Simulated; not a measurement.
Several settings converged on Ge (Imma, 2 atoms in the cell)

```
Ge
1.0
   -2.50838     2.66412     1.44413
    2.50838    -2.66412     1.44413
    2.50838     2.66412    -1.44413
Ge
2
Direct
  0.20325   0.95325   0.25000
  0.81406   0.06406   0.75000
```

Base method: PBE (plane waves, PAW).

Base settings: basis.ecutwfc = 420 eV; kpoints.mp_grid.grid = 9 9 9; hamiltonian.xc = pbe; hamiltonian.pseudopotentials = {kind: paw} (the program's default PAW files); scf.occupations.method = fermi_dirac; scf.occupations.width = 0.1 eV.

The count of work is k-points × plane waves × bands × iterations; it is no time. 

**The cutoff for other potential files**

Level: DFT, PBE, plane waves, harder PAW files (source: dft).

In this ladder: hamiltonian.pseudopotentials = {kind: paw, source: dft}.

The second cell is the first with its lattice scaled by 0.98.

The mesh stays at the base's, so the ladder's end is converged at best in this setting alone.

The first pressure column holds the program's estimate of the finite-basis (Pulay) stress, which hides part of the cutoff error; the other is without it.

Only quantities that move along the ladder and can be compared are tabulated.

```tsv
basis.ecutwfc	free energy less the last step's (meV/atom)	energy of the compressed cell less the first (meV/atom)	pressure (GPa)	pressure without the Pulay estimate (GPa)	largest difference of a force vector from the last step's (eV/Å)	count of work / last
370 eV	16454.85	13.03	-0.52	-546.26	0.031	0.11
450 eV	4149.27	23.84	0.47	-190.28	0.021	0.14
575 eV	289.79	17.94	0.28	-22.52	0.002	0.21
695 eV	7.55	17.63	0.27	-0.83	0.000	0.28
820 eV	0.29	17.60	0.27	0.27	0.000	0.35
985 eV	0.15	17.59	0.27	0.27	0.000	0.47
1230 eV	0.07	17.59	0.27	0.26	0.000	0.66
1640 eV	0.00	17.59	0.27	0.26	0.000	1.0
```

Coarsest basis.ecutwfc that holds the pressure without the Pulay estimate within 0.2 GPa of the last step, with all finer ones: 820 eV, at 0.35 of the last step's count of work; the step before is off by 1.1 GPa.

Coarsest basis.ecutwfc that holds the forces within 0.005 eV/Å of the last step, with all finer ones: 575 eV, at 0.21 of the last step's count of work; the step before is off by 0.021 eV/Å.

Coarsest basis.ecutwfc that holds the pressure within 0.1 GPa of the last step, with all finer ones: 575 eV, at 0.21 of the last step's count of work; the step before is off by 0.21 GPa.

The energy difference between the two cells stays within 1 meV/atom of the last step's from 575 eV on, the total only from 820 eV on: much of the error is common to both cells and cancels.

At the lowest cutoff the pressure without the Pulay estimate lies 547 GPa under the last step's, the usual sign of Pulay stress in an incomplete plane-wave basis.

**The density cutoff**

The mesh stays at the base's, so the ladder's end is converged at best in this setting alone.

Only quantities that move along the ladder and can be compared are tabulated.

| basis.ecutrho_ratio | free energy less the last step's (meV/atom) | pressure (GPa) | largest difference of a force vector from the last step's (eV/Å) |
|---|---|---|---|
| 2 | -27.35 | 1.53 | 0.010 |
| 3 | -0.65 | 0.26 | 0.000 |
| 4 | -0.01 | 0.22 | 0.000 |
| 5 | 0.00 | 0.22 | 0.000 |
| 6 | 0.00 | 0.22 | 0.000 |
| 8 | 0.00 | 0.22 | 0.000 |
| 10 | 0.00 | 0.22 | 0.000 |
| 12 | 0.00 | 0.22 | 0.000 |
| 16 | 0.00 | 0.22 | 0.000 |

Coarsest basis.ecutrho_ratio that holds the pressure within 0.05 GPa of the last step, with all finer ones: 3; the step before is off by 1.3 GPa.

Coarsest basis.ecutrho_ratio that holds the free energy within 2 meV/atom of the last step, with all finer ones: 3; the step before is off by 27 meV/atom.

Coarsest basis.ecutrho_ratio that holds the forces within 0.005 eV/Å of the last step, with all finer ones: 3; the step before is off by 0.010 eV/Å.

On the base run: the starting cell comes from a database of computed structures (which also holds hypothetical and non-ambient phases and stackings), without a prior relaxation at this level. Its lattice was rescaled by up to half a per cent. One atom was moved a little off its site on purpose.

Keys are those of the program.
